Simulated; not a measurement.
Consider this model of amorphous Si22O45 on fcc Al (111). Atoms 1 to 48 are the crystal's; the lateral cell is the crystal's, and c was relaxed. No test for moments was run.

```xyz
115
Lattice="8.5743 0.0000 0.0000 0.0000 9.9007 0.0000 0.0000 0.0000 20.5183" Properties=species:S:1:pos:R:3 pbc="T T T"
Al     7.6696     3.4765    18.7883
Al     0.4480     5.7740     0.2790
Al     7.8265     7.9164    18.9453
Al     0.2222     0.9050    20.3634
Al     1.7667     3.3314     0.2289
Al     3.4113     5.8827     0.2375
Al     1.9168     8.3211     0.3439
Al     3.3203     0.9306     0.3509
Al     4.3949     3.4770    19.0105
Al     6.2105     5.7742     0.0801
Al     4.9921     8.3775     0.1526
Al     6.0681     1.4654     0.1683
Al     2.0004     1.7328     2.5884
Al     0.5909     4.1740     2.5294
Al     2.0313     6.7301     2.6303
Al     0.5428     9.1808     2.7328
Al     4.9778     1.7700     2.6459
Al     3.5237     4.2025     2.6135
Al     4.9318     6.6907     2.4842
Al     3.4682     9.1921     2.7211
Al     7.7404     1.6502     2.3205
Al     6.3538     4.1416     2.4845
Al     7.7506     6.6985     2.5410
Al     6.3436     9.1554     2.6726
Al     7.8270     0.0465     5.0864
Al     0.6423     2.5176     4.6806
Al     7.7716     5.0505     4.6884
Al     0.7006     7.5709     4.9923
Al     2.0804     0.0818     4.9284
Al     3.5427     2.5692     4.8729
Al     2.0631     5.0463     4.8139
Al     3.5132     7.4698     4.9315
Al     4.9537     0.0343     5.0002
Al     6.5129     2.5570     4.8551
Al     4.9325     5.0540     4.8043
Al     6.3492     7.4609     4.8816
Al     0.7247     1.0378     9.0320
Al     2.0740     3.3670     7.1061
Al     0.8212     5.9419     7.2057
Al     2.0608     8.2092     9.0748
Al     3.3968     0.7886     7.3662
Al     4.9991     3.4479     7.2488
Al     3.8730     5.8861     8.4546
Al     4.8382     8.2117     7.4578
Al     6.4250     1.0404     7.5756
Al     7.6024     3.5286     8.2957
Al     6.7822     5.9728     9.2088
Al     7.9063     8.4467     7.4720
Si     5.0325     4.0786    12.9547
Si     0.6813     9.1311    16.1109
Si     8.0025     6.5109    12.7693
Si     4.3745     5.5621    14.6916
Si     1.2172     1.4814    11.3762
Si     0.9901     8.3714    12.3128
Si     6.1302     7.5627    11.5769
Si     7.0627     7.2234    15.0738
Si     6.4159     2.0652    13.9578
Si     5.9922     0.1164    15.2507
Si     8.4909     3.3787    16.1554
Si     3.2265     0.7112    15.3824
Si     3.3158     1.6876    12.5529
Si     0.0865     6.9935    16.7320
Si     2.5824     6.1703    11.5399
Si     7.7982     0.4670    17.3528
Si     0.5393     5.5355    14.8768
Si     2.3923     6.6050    13.8481
Si     0.1107     4.4790    11.3535
Si     5.6355     0.9240    11.9236
Si     4.7756     5.7038    11.0607
Si     3.1985     3.4007    16.7964
O      7.6596     5.0181    19.8506
O      1.5899     5.0412    10.8657
O      3.4807     4.2203     7.9168
O      0.6279     9.1661     8.6105
O      4.8397     0.2003    20.1274
O      2.5785     1.2016    13.9796
O      0.3303     2.9009    11.8083
O      1.9686     1.7494     7.9441
O      2.0579     8.2727    13.6005
O      2.1475     6.5906     8.3493
O      3.5499     3.3322    12.6584
O      7.7530     4.5332     9.9719
O      1.9724     7.8040    10.9141
O      6.3023     7.4746    19.7821
O      6.2747     0.0482    16.9043
O      7.7554     2.7192    14.7932
O      3.4285     9.1356     8.3569
O      0.5540     7.4513    20.0593
O      3.7663     4.7000    15.9495
O      7.0115     7.4496    10.1878
O      6.6793     2.7082     6.7007
O      0.5740     0.0267    12.0554
O      4.7264     5.0662    19.8132
O      3.2797     2.5515    20.0808
O      6.8366     8.7650    14.5300
O      6.0505     2.7121    19.3159
O      8.0338     2.0764    17.3630
O      0.4349     2.6030    19.7349
O      7.7106     1.7643     8.7036
O      7.7369     4.3884    17.2307
O      4.4303     9.5555    15.0958
O      7.9114     6.6872     7.9237
O      3.8518     2.0003    16.1701
O      3.4208     7.6050    20.1257
O      1.9575     5.0222    20.0867
O      6.1231     4.5868     8.1655
O      4.7991     1.7365     7.9993
O      7.9132     9.8012    18.9733
O      1.5670     3.2484    16.4402
O      5.6610     9.0983    11.9142
O      6.3233     9.1753     8.0181
O      2.1538     9.8273    16.3161
O      0.5815     4.1896     7.6977
O      5.6205     6.4822    15.2669
O      1.8493     0.0889    20.1627
```

These are PBE, scalar-relativistic without spin-orbit coupling (plane waves to 420 eV, PAW) values and carry that method's errors.

The film was packed at random, melted and quenched on the CHGNet potential while the crystal's atoms were held, annealed with the faces free, and all was then relaxed with DFT. O atoms were pushed apart under 1.9 Å during the dynamics, to hinder bonds among them. The hot cell started wider than the set density and was brought back towards it in steps. It is the lowest in DFT energy of 8 quenches. It is a model cell: composition and starting density were chosen by hand. No dispersion term was used.

Bonds are counted up to Al-Al 2.66 Å, Al-Si 2.55 Å, Al-O 2.16 Å, Si-Si 2.60 Å, Si-O 2.02 Å, O-O 1.58 Å. Two cations that share two anions don't count as bonded, nor two that share one unless they lie closer than Al-Al 2.59 Å, Al-Si 2.48 Å, Si-Si 2.38 Å.

**Question.** Which bonds join crystal and film, and how many per nm² of interface (two interfaces a cell)?

**Answer.** Al-O: 78 (45.9 per nm²), Al-Si: 3 (1.8 per nm²).

**Question.** Give the coordination and bond lengths of the film's atoms.

**Answer.** 
| Quantity | Result |
|---|---|
| Mean coordination of Si by anions | 1.82 (4 with 0, 5 with 1, 6 with 2, 5 with 3, 2 with 4); 45 close contacts or bonds to cations besides |
| Mean coordination of O | 2.62 (18 with 2, 26 with 3, 1 with 4) |
| Mean Si-Si bond | 2.427 Å (spread 0.097 Å, 21 counted) |
| Mean Si-O bond | 1.677 Å (spread 0.053 Å, 40 counted) |
| Bond angle at Si | mean 107.9°, spread 15.7° |
| Bond angle at O | mean 119.3°, spread 16.4° |

**Question.** How many Si atoms have 0, 1, 2, 3 and 4 or more oxygen neighbours?

**Answer.** 0: 4, 1: 5, 2: 6, 3: 5, 4: 2.
